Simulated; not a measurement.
# What biaxial strain +0.78 %, plane normal [111], relaxed out of plane does to AlP

Base system: AlP in the zinc blende structure (space group F-43m, No. 216; a = 5.508 Å). Axes: x, y, z lie along the cube axes.

It is then changed as follows: tensile biaxial strain of 0.78 % in the plane normal to [111], as in epitaxy on a mismatched substrate; the out-of-plane cell vector and the atoms relax.

The values are results of plane-wave PAW DFT at the PBE level (unnamed code 420 eV), spin-orbit coupling left out, not measurements. k-mesh 10×10×10 (Γ-centred); smearing 0.05 eV (Fermi–Dirac).

| quantity | base | changed | shift |
|---|---|---|---|
| volume per atom | 20.88 Å³ | 21.13 Å³ | +0.242 Å³ |
| shortest interatomic distance | 2.385 Å | 2.386 Å | +0.001 Å |
| energy relative to the base (free energy F) | 0 meV/atom | +1.4 meV/atom | +1.4 meV/atom |
| pressure (mean of the normal stresses, compression positive) | 0.00 GPa | -0.93 GPa | -0.93 GPa |
| band gap | 1.63 eV | 1.59 eV | -0.04 eV |
| gap character | – | indirect, Γ → F | – |
| smallest direct gap | 3.09 eV | 2.92 eV | -0.17 eV |
| hole mass | – | 0.14 mₑ out of plane, 1.3 mₑ in plane (at Γ) | – |
| valence-band top at Γ (three highest levels, from the VBM) | 0.00, 0.00, 0.00 eV | 0.00, -0.09, -0.09 eV | – |
| valley order (the lowest conduction-band minima on the path, energy above the VBM, named in the base's zone) | X along ⟨100⟩ 1.63 eV; L along ⟨111⟩ 2.72 eV; Γ 3.09 eV | X along [001] 1.59 eV; L along [111] 2.52 eV; L along [1-1-1] 2.65 eV; Γ 2.92 eV | – |
| out-of-plane strain | – | -0.40 % | – |
| mean in-plane stress (compression positive) | – | -1.4 GPa | – |

Final structure (turned so that z lies along the plane normal):

```xyz
2
Lattice="3.9249 0.0000 0.0000 1.9625 3.3991 0.0000 1.9625 -1.1330 3.1672" Properties=species:S:1:pos:R:3 pbc="T T T"
P      3.9249     0.0000     2.3807
Al     0.0000     0.0000    -0.0053
```

Effective masses come from finite differences of ±0.01 Å⁻¹. Stability against distortions was not tested. Labels are those of the standard path for the cell's own space group.
